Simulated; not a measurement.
## A computed series for Al: response to strain

The reference is Al in the fcc (Cu type) structure (space group Fm-3m, No. 225; relaxed with 0.1 eV smearing).

```
Al
1.0
    0.00000     2.02062     2.02062
    2.02062     0.00000     2.02062
    2.02062     2.02062     0.00000
Al
1
Direct
  0.00000   0.00000   0.00000
```

Cartesian axes are those of the cell as printed.

Strains are applied to the cell and any free atomic positions relax.

Level of theory: PBE, scalar-relativistic without spin-orbit coupling.

Notes on the quantities. energy relative to the base: free energy F; pressure: mean of the normal stresses, compression positive.

```json
[
 {"variant": "base", "volume per atom": "16.50 Å³", "energy relative to the base": "0 meV/atom", "pressure": "0.0 GPa"},
 {"variant": "tensor shear ε_xy = +0.57 %", "volume per atom": "16.50 Å³", "energy relative to the base": "+0.2 meV/atom", "pressure": "0.0 GPa"},
 {"variant": "tensor shear ε_xy = +1.43 %", "volume per atom": "16.50 Å³", "energy relative to the base": "+1.2 meV/atom", "pressure": "0.1 GPa"},
 {"variant": "tensor shear ε_xy = +2.00 %", "volume per atom": "16.49 Å³", "energy relative to the base": "+2.5 meV/atom", "pressure": "0.1 GPa"},
 {"variant": "tensor shear ε_xy = +1.71 %", "volume per atom": "16.50 Å³", "energy relative to the base": "+1.8 meV/atom", "pressure": "0.1 GPa"},
 {"variant": "tensor shear ε_xy = +0.29 %", "volume per atom": "16.50 Å³", "energy relative to the base": "0.0 meV/atom", "pressure": "0.0 GPa"},
 {"variant": "tensor shear ε_xy = +0.86 %", "volume per atom": "16.50 Å³", "energy relative to the base": "+0.4 meV/atom", "pressure": "0.0 GPa"},
 {"variant": "tensor shear ε_xy = +1.14 %", "volume per atom": "16.50 Å³", "energy relative to the base": "+0.8 meV/atom", "pressure": "0.0 GPa"}
]
```

Whether these cells are dynamically stable was not tested.
